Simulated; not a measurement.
Element substitutions in P

Start from P in the black-P type structure (space group Cmce, No. 64; a = 3.350 Å, b = 9.898 Å, c = 3.827 Å; layered, stacked along the Cartesian y axis). This is the cell as relaxed at the level below. It has shrunk strongly from its starting c of 4.376 Å and is metallic, whereas real black phosphorus is a less dense semiconductor.

Each row replaces one element on all its sites; cell and atoms are relaxed.

Computed with PBEsol-D3(BJ)/PAW, no spin-orbit coupling.

```json
[
 {"case": "base", "density": "3.24 g/cm³", "space group": "Cmce (No. 64)", "shortest interatomic distance": "2.234 Å"},
 {"case": "P → Bi", "density": "11.21 g/cm³", "space group": "Cmce (No. 64)", "shortest interatomic distance": "3.058 Å"},
 {"case": "P → Cu", "density": "9.29 g/cm³", "space group": "Fmmm (No. 69)", "shortest interatomic distance": "2.334 Å"},
 {"case": "P → Co", "density": "9.10 g/cm³", "space group": "Fmmm (No. 69)", "shortest interatomic distance": "2.274 Å"}
]
```

Other magnetic orders, which the real material may have, were not ruled out. Whether these cells are dynamically stable was not tested. As relaxed here, Cu and Co are hypothetical phases, not in the database extracts checked. For Bi in this form, whether it has been made was not checked. Spin-polarised in the final run: Co; the other runs are not. The program warned that a D3 coordination switch lies within reach, so dispersion energies are less smooth here. This is not the structure that Bi has at room temperature and ambient pressure.
